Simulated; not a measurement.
# (Mg,Hg)Se alloys, zinc blende start, 16-atom cells

Cells and atoms relaxed. Order is of the mixed sites (0 as many unlike neighbours as in a random alloy, negative more); cells of high symmetry are ordered arrangements. The R3m cell is fully ordered too, with layers of Mg and Hg alternating along its threefold axis: its 0 holds for the first shell alone and doesn't make it a random alloy. Sheared cells and those that changed their type are left out. Enthalpies are against end members in the zinc blende type. The zinc blende type need not be the stable form of MgSe, so that mixing against the stable forms can cost more.

Method: PBE (plane waves to 420 eV, PAW). Spin–orbit coupling is left out; with elements this heavy it can move edges by tenths of an eV.

```csv
site fractions,space group,order in the first shell,volume (Å³/atom),mixing enthalpy (meV a site of the first mixed sublattice),PBE gap (eV)
"(1) Mg 0.500, Hg 0.500",Ima2,-0.17,28.73,28,0.41
"(2) Mg 0.500, Hg 0.500",R3m,0.00,28.74,28,0.23
"(3) Mg 0.500, Hg 0.500",P-4m2,-0.33,28.67,28,0.56
"(4) Mg 0.750, Hg 0.250",Amm2,-0.11,27.80,17,1.00
```
